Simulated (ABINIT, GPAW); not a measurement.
An ABINIT input for a self-consistent single point of CaAs₂Ru₂ (I4/mmm, 5 atoms in the cell) (DFT, PBEsol, plane waves, norm-conserving pseudopotentials (PseudoDojo nc-sr-04 PBEsol standard)):

```
# Ca(AsRu)2, PseudoDojo nc-sr-04 PBEsol standard
pp_dirpath "./"
pseudos "Ca.upf, As.upf, Ru.upf"
acell 3*1.0
rprim
        -3.9786104855    3.9786104855    9.9038391904
         3.9786104855   -3.9786104855    9.9038391904
         3.9786104855    3.9786104855   -9.9038391904
natom 5
ntypat 3
znucl 20 33 44
typat 1 2 2 3 3
xred
         0.0000000000    0.0000000000    0.0000000000
         0.3659400000    0.3659400000    0.0000000000
         0.6340600000    0.6340600000    0.0000000000
         0.2500000000    0.7500000000    0.5000000000
         0.7500000000    0.2500000000    0.5000000000
ecut 1143 eV
occopt 3
tsmear 0.1 eV
nband 46
kptopt 1
ngkpt 6 6 6
nshiftk 1
shiftk 0 0 0
nstep 100
toldfe 1.0e-09
prtwf 0
prtden 0
```

**Question.** Translate this input to GPAW.

**Answer.** One input that does it (others would too):

```python
from ase import Atoms
from ase.units import GPa
from gpaw import GPAW, PW, FermiDirac

atoms = Atoms(['Ca', 'As', 'As', 'Ru', 'Ru'],
              cell=[[-2.105390, 2.105390, 5.240886],
                    [2.105390, -2.105390, 5.240886],
                    [2.105390, 2.105390, -5.240886]],
              positions=[[0.000000, 0.000000, 0.000000],
                         [0.000000, -0.000000, 3.835700],
                         [-0.000000, 0.000000, 6.646072],
                         [2.105390, 0.000000, 2.620443],
                         [0.000000, 2.105390, 2.620443]],
              pbc=True)

calc = GPAW(mode=PW(600),
            xc='PBEsol',
            kpts={'size': (6, 6, 6), 'gamma': True},
            occupations=FermiDirac(0.1),
            nbands=-13,
            symmetry={'symmorphic': False, 'tolerance': 0.0005},
            maxiter=100,
            txt='-')

atoms.calc = calc

energy = atoms.get_potential_energy()
print('Energy (eV):', round(energy, 6))
forces = atoms.get_forces()
print('Forces (eV/Ang):')
print(forces.round(5))
stress = atoms.get_stress()
print('Stress (GPa, Voigt):', (stress / GPa).round(4))
```

Basis settings and potentials, where a program has them, do not carry over. This input uses DFT PBEsol, plane waves, GPAW PAW datasets PBEsol (made by gpaw-setup).

The starting cell comes from a database of computed structures (which also holds hypothetical and non-ambient phases and stackings), without a prior relaxation at this level. Its lattice was rescaled by a random factor within 2.5 % of one.
